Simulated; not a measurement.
## MoSi2: response to strain

The reference is MoSi$_{2}$ (space group P6_222, No. 180; a cell from a computed database, its experimental status unchecked).

```
CELL_PARAMETERS angstrom
      4.61336     0.00000     0.00000
     -2.30668     3.99529     0.00000
      0.00000     0.00000     6.60940
ATOMIC_POSITIONS crystal
  Si 0.16397 0.83603 0.83333
  Si 0.32795 0.16397 0.16667
  Si 0.16397 0.32795 0.50000
  Si 0.83603 0.16397 0.83333
  Si 0.67205 0.83603 0.16667
  Si 0.83603 0.67205 0.50000
  Mo 0.50000 0.00000 0.50000
  Mo 0.50000 0.50000 0.83333
  Mo 0.00000 0.50000 0.16667
```

Cartesian axes are those of the cell as printed.

Strains are applied to the cell and any free atomic positions relax; under biaxial strain the out-of-plane vector relaxes too; under stress the whole cell relaxes.

The values are results of PBE (plane waves to 420 eV, PAW, no spin-orbit coupling), earlier PAW set, not measurements.

Notes on the quantities. pressure: mean of the normal stresses, compression positive.

```tsv
variant	space group	pressure	band gap
base	P6_222 (No. 180)	0.0 kbar	0.06 eV
biaxial strain −4.86 %, plane normal [001], relaxed out of plane	P6_222 (No. 180)	173.9 kbar	0.30 eV
biaxial strain −4.70 %, plane normal [001], relaxed out of plane	P6_222 (No. 180)	…	…
biaxial strain −3.60 %, plane normal [001], relaxed out of plane	P6_222 (No. 180)	119.4 kbar	0.21 eV
biaxial strain −2.29 %, plane normal [001], relaxed out of plane	P6_222 (No. 180)	70.4 kbar	0.13 eV
uniaxial strain ε_xx = +5.92 %	C222 (No. 21)	-9.4 GPa	zero
uniaxial strain ε_zz = −0.89 %	P6_222 (No. 180)	2.0 GPa	zero
tensor shear ε_yz = −1.36 %	C2 (No. 5)	0.1 GPa	zero
uniaxial stress, 0.5 GPa tension along x	C222 (No. 21)	–	0.06 eV
```

Question: Some entries are withheld; estimate them.

Answer: 
- biaxial strain −4.70 %, plane normal [001], relaxed out of plane, pressure: 166.5 kbar
- biaxial strain −4.70 %, plane normal [001], relaxed out of plane, band gap: 0.29 eV

Beyond what the load breaks, stability against distortions was not tested. All final runs are without spin polarisation. Gaps under 0.05 eV, about the width of the smearing, are given as zero. A zero or small gap of MoSi2 can be the functional's error rather than a property of the material.

The program is a first-principles code.
